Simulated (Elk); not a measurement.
**A series of runs on FeCo (Pm-3m, 2 atoms in the cell)**

```
FeCo
1.0
    2.86742     0.00000     0.00000
    0.00000     2.86742     0.00000
    0.00000     0.00000     2.86742
Fe Co
1 1
Cartesian
  0.00000   0.00000   0.00000
  1.43371   1.43371   1.43371
```
Moments meant for the start (each program seeds them in its own way; μB, in the order of the atoms Fe Co): 4.0 3.0.

Base run A: PBE, all-electron FP-LAPW, Elk's shipped species files, APW+lo basis with extra local orbitals run with Elk 10.2.4, self-consistent single point.

Its settings: xctype = 20; spinpol = true; rgkmax = 8; stype = 0; swidth = 0.00367493 Ha; ngridk = 9 9 9; reducebf = 0.8; tforce = true; gmaxvr = 18 1/bohr; lmaxapw = 10; lmaxo = 8; nxlo = 2; lorbcnd = true; lradstp = 2; nrmtscf = 2; rmtscf = 0.92; lmaxi = 4; nempty = 12 per atom; maxscl = 100; bfcmt = [[0.0, 0.0, -2.0], [0.0, 0.0, -1.5]].

The starting cell comes from a database of computed structures (which also holds hypothetical and non-ambient phases and stackings), without a prior relaxation at this level. Its lattice was rescaled by a random factor within 2.5 % of one. The magnetic order is the one reached from the typed start; others were not searched systematically. Values depend on the basis (sphere radii, cutoffs, local orbitals), which need not be converged.

ΔE is the total energy (no entropy term) per atom less that of run A. A dash stands where there is no value to compare (another energy zero or no entropy term, no result, no spin, no clean gap, or a mesh too coarse for one). 

Run A gave: size of the net moment (μB/atom) 2.28.

Runs:
- B: spinpol: true → default; reducebf: 0.8 → default; bfcmt: [[0.0, 0.0, -2.0], [0.0, 0.0, -1.5]] → default
- C: parallel starting moments (0.2 0.15 μB); bfcmt: [[0.0, 0.0, -2.0], [0.0, 0.0, -1.5]] → [[0.0, 0.0, -0.1], [0.0, 0.0, -0.075]]
- D: parallel starting moments (1 0.75 μB); bfcmt: [[0.0, 0.0, -2.0], [0.0, 0.0, -1.5]] → [[0.0, 0.0, -0.5], [0.0, 0.0, -0.375]]
- E: parallel starting moments (6 4.5 μB); bfcmt: [[0.0, 0.0, -2.0], [0.0, 0.0, -1.5]] → [[0.0, 0.0, -3.0], [0.0, 0.0, -2.25]]
- F: opposed starting moments (4 -3 μB); bfcmt: [[0.0, 0.0, -2.0], [0.0, 0.0, -1.5]] → [[0.0, 0.0, -2.0], [0.0, 0.0, 1.5]]
- G: non-collinear run, moments along x (4 3 μB); bfcmt: [[0.0, 0.0, -2.0], [0.0, 0.0, -1.5]] → [[-2.0, 0.0, 0.0], [-1.5, 0.0, 0.0]]

### Question
Which runs end lowest in total energy (no entropy term), counting those within 1 meV/atom as equal?

### Answer
Lowest: runs A, F, C, D, E, which all reach the same ferromagnetic state, even from opposed starting moments (F). Run G lies 6.5 meV/atom higher, but this is a numerical artefact of the non-collinear treatment and no magnetic anisotropy: without spin–orbit coupling, turning all moments along x can't change the energy. The non-magnetic run B is truly higher. Site moments in the lowest runs: Fe 2.84, Co 1.83 μB. States that were not tried could lie lower.

| run | ΔE (meV/atom) | size of the net moment (μB/atom) |
|---|---|---|
| A | 0.00 | 2.28 |
| B | 638.8 | – |
| C | 0.23 | 2.28 |
| D | 0.34 | 2.28 |
| E | 0.64 | 2.28 |
| F | 0.12 | 2.28 |
| G | 6.5 | 2.29 |
